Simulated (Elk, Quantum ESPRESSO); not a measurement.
## One structure in several programs: PrSi₂Mo₂C (P4/mmm, 6 atoms in the cell)

Self-consistent single point.

```
PrSi2Mo2C
1.0
    4.23802     0.00000     0.00000
    0.00000     4.23802     0.00000
    0.00000     0.00000     5.45347
Pr Si Mo C
1 2 2 1
Direct
  0.00000   0.00000   0.50000
  0.50000   0.50000   0.72238
  0.50000   0.50000   0.27762
  0.50000   0.00000   0.00000
  0.00000   0.50000   0.00000
  0.00000   0.00000   0.00000
```
Moments meant for the start (each program seeds them in its own way; μB, in the order of the atoms Pr Si Si Mo Mo C): 2.0 0.0 0.0 0.0 0.0 0.0.

All programs got the same cell, k-point mesh and kind of occupations, and the same starting moments (in Elk's words: spinpol = true; swidth = 0.00734986 Ha); potentials, basis and cutoffs are each program's usual ones.

```
code                                                                                                          model  size of the net moment (μB/atom)      cutoff
----------------  -------------------------------------------------------------------------------------------------  --------------------------------  ----------
Elk               PBEsol, all-electron FP-LAPW, Elk's shipped species files, APW+lo basis with extra local orbitals                              0.31  rgkmax 7.5
Quantum ESPRESSO                                               PBEsol, SSSP 1.1.2 efficiency (PBE) pseudopotentials                              0.31       60 Ry
```

The starting cell comes from a database of computed structures (which also holds hypothetical and non-ambient phases and stackings), without a prior relaxation at this level. On Elk's run: Spin-orbit coupling is off. With one magnetic atom in the cell only a parallel order is possible. With U or open f shells several self-consistent states can exist. The f electrons are in the valence without U or exact exchange, which can misplace them near the Fermi level. Spin-orbit terms, which matter for f shells, are left out. Values depend on the basis (sphere radii, cutoffs, local orbitals), which need not be converged.

### Question
Read from the table whether the programs differ in the net moment. What does this comparison not show, and which quantities cannot be compared directly between the programs?

### Answer
No: the size of the net moment agrees to the digits shown, though the potentials and basis sets differ. This agreement does not show that other quantities would agree as well. The zero of total energies and Fermi levels follows the potentials and each program's conventions, so they are not compared here. Elk treats all electrons, but the usual bases taken here (sphere radii, linearisation, local orbitals, empty states) were not tested for convergence, so the values are no reference for the others. Site moments depend on each program's spheres or projections; the total moment of the cell does not.

Left out of this page: unnamed code (with a known weakness of the program).
